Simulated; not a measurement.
Electronic density of states of amorphous IGZO (In6Ga12Zn6O33), density 5.51 g/cm³, on a 2×2×2 Γ-centred mesh with a Gaussian width of 0.1 eV; energies count from the Fermi level, whose place inside the gap is arbitrary. Cell and mesh are small, so fine structure isn't converged. Level of theory: PBE, scalar-relativistic without spin-orbit coupling (plane waves to 420 eV, PAW). Sampling: a 2×2×2 Γ-centred mesh; Fermi-Dirac width 0.02 eV; no spin polarisation. At PBE the levels at the filled edge of the gap are localised (band-tail or defect states), and the nearest spread-out levels lie 1.2 eV apart at the zone centre.

Preparation: random packing, a CHGNet melt and quench, and a DFT relaxation. O atoms were pushed apart under 1.9 Å during the dynamics, to hinder bonds among them. The hot cell started wider than the set density and was brought back towards it in steps. It is the lowest in DFT energy of 2 quenches. It is a model cell: composition and starting density were chosen by hand, and all elements were melted together. No dispersion term was used. Its density started from a set value of 5.59 and ended at 5.51 g/cm³. The quench (nominally 170 K/ps over its main leg) was far faster than any real one, so the model tends to hold more defects than a real film. One small periodic cell is one sample of the glass; other quenches scatter about these values. Volume and shape were free in the relaxation.

(E - EF (eV), states/(eV atom)): (-12.00, 0.00); (-11.90, 0.00); (-11.80, 0.00); (-11.70, 0.00); (-11.60, 0.00); (-11.50, 0.00); (-11.40, 0.00); (-11.30, 0.00); (-11.20, 0.00); (-11.10, 0.00); (-11.00, 0.00); (-10.90, 0.00); (-10.80, 0.00); (-10.70, 0.00); (-10.60, 0.00); (-10.50, 0.00); (-10.40, 0.00); (-10.30, 0.00); (-10.20, 0.00); (-10.10, 0.00); (-10.00, 0.00); (-9.90, 0.00); (-9.80, 0.00); (-9.70, 0.00); (-9.60, 0.00); (-9.50, 0.00); (-9.40, 0.00); (-9.30, 0.00); (-9.20, 0.00); (-9.10, 0.00); (-9.00, 0.00); (-8.90, 0.00); (-8.80, 0.00); (-8.70, 0.00); (-8.60, 0.00); (-8.50, 0.00); (-8.40, 0.00); (-8.30, 0.00); (-8.20, 0.00); (-8.10, 0.00); (-8.00, 0.00); (-7.90, 0.00); (-7.80, 0.00); (-7.70, 0.00); (-7.60, 0.00); (-7.50, 0.00); (-7.40, 0.00); (-7.30, 0.06); (-7.20, 0.22); (-7.10, 0.31); (-7.00, 0.28); (-6.90, 0.29); (-6.80, 0.25); (-6.70, 0.25); (-6.60, 0.30); (-6.50, 0.37); (-6.40, 0.36); (-6.30, 0.34); (-6.20, 0.46); (-6.10, 0.53); (-6.00, 0.62); (-5.90, 0.72); (-5.80, 0.73); (-5.70, 0.71); (-5.60, 0.79); (-5.50, 0.85); (-5.40, 0.77); (-5.30, 0.85); (-5.20, 1.01); (-5.10, 1.02); (-5.00, 1.04); (-4.90, 1.02); (-4.80, 0.91); (-4.70, 0.77); (-4.60, 0.72); (-4.50, 0.71); (-4.40, 0.72); (-4.30, 0.68); (-4.20, 0.65); (-4.10, 0.70); (-4.00, 0.74); (-3.90, 0.67); (-3.80, 0.63); (-3.70, 0.59); (-3.60, 0.58); (-3.50, 0.60); (-3.40, 0.58); (-3.30, 0.61); (-3.20, 0.67); (-3.10, 0.67); (-3.00, 0.64); (-2.90, 0.68); (-2.80, 0.72); (-2.70, 0.70); (-2.60, 0.69); (-2.50, 0.74); (-2.40, 0.72); (-2.30, 0.75); (-2.20, 0.81); (-2.10, 0.81); (-2.00, 0.85); (-1.90, 0.92); (-1.80, 0.97); (-1.70, 0.94); (-1.60, 0.89); (-1.50, 0.87); (-1.40, 0.78); (-1.30, 0.76); (-1.20, 0.87); (-1.10, 1.00); (-1.00, 0.92); (-0.90, 0.70); (-0.80, 0.45); (-0.70, 0.28); (-0.60, 0.19); (-0.50, 0.16); (-0.40, 0.13); (-0.30, 0.04); (-0.20, 0.00); (-0.10, 0.00); (0.00, 0.00); (0.10, 0.00); (0.20, 0.00); (0.30, 0.01); (0.40, 0.02); (0.50, 0.01); (0.60, 0.00); (0.70, 0.00); (0.80, 0.00); (0.90, 0.00); (1.00, 0.00); (1.10, 0.00); (1.20, 0.00); (1.30, 0.02); (1.40, 0.04); (1.50, 0.03); (1.60, 0.02); (1.70, 0.03); (1.80, 0.07); (1.90, 0.08); (2.00, 0.06); (2.10, 0.04); (2.20, 0.05); (2.30, 0.07); (2.40, 0.05); (2.50, 0.05); (2.60, 0.08); (2.70, 0.09); (2.80, 0.12); (2.90, 0.06); (3.00, 0.03); (3.10, 0.06); (3.20, 0.12); (3.30, 0.10); (3.40, 0.10); (3.50, 0.12); (3.60, 0.17); (3.70, 0.24); (3.80, 0.19); (3.90, 0.14); (4.00, 0.19); (4.10, 0.21); (4.20, 0.18); (4.30, 0.18); (4.40, 0.23); (4.50, 0.25); (4.60, 0.26); (4.70, 0.23); (4.80, 0.23); (4.90, 0.21); (5.00, 0.22); (5.10, 0.29); (5.20, 0.31); (5.30, 0.31); (5.40, 0.30); (5.50, 0.33); (5.60, 0.39); (5.70, 0.35); (5.80, 0.38); (5.90, 0.40); (6.00, 0.35); (6.10, 0.37); (6.20, 0.35); (6.30, 0.32); (6.40, 0.33); (6.50, 0.34); (6.60, 0.33); (6.70, 0.31); (6.80, 0.37); (6.90, 0.34); (7.00, 0.33); (7.10, 0.37); (7.20, 0.30); (7.30, 0.27); (7.40, 0.30); (7.50, 0.32); (7.60, 0.30); (7.70, 0.30)

The level gap on this mesh is 0.77 eV; the broadening fills part of it in the curve.
